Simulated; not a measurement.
SnO2 under load (space group P4_2/mnm), r2SCAN, rigid bands. Condition of this run: uniaxial stress along c of 4 GPa (compression positive) (the target of the relaxation). Band gap 1.77 eV, N_c = 2.55e18 cm⁻³ and N_v = 4.73e19 cm⁻³ at 300 K, conductivity masses along z (a = (4.79, 0.00, 0.00) Å; b = (0.00, 4.79, 0.00) Å; c = (0.00, 0.00, 3.17) Å) of 0.202 mₑ (electrons) and 2.03 mₑ (holes). Take k_BT = 0.02585 eV.

Question: Find the intrinsic carrier density and the intrinsic Fermi level.

Answer: n_i = √(N_c N_v) exp(−E_g/2k_BT) = 1.10e19 × exp(−34.23) = 1.5e4 cm⁻³. The level lies (k_BT/2) ln(N_v/N_c) = 38 meV from mid-gap (positive towards the conduction band). Each 0.1 eV added to the gap lowers n_i by a factor of 6.9.

Question: What thermal injection velocity √(2k_BT/πm) limits a ballistic channel along the direction named?

Answer: 1.20e7 cm/s for electrons and 3.78e6 cm/s for holes, a ratio of √(m_h/m_e) = 3.17, for dilute carriers.

Rigid bands with the computed gap; masses take one relaxation time for all states. Spin-orbit coupling is left out; where it splits the top of the valence band, N_v and the p-type Seebeck coefficient come out somewhat high without it. Geometry: cell and atoms relaxed with PBEsol.
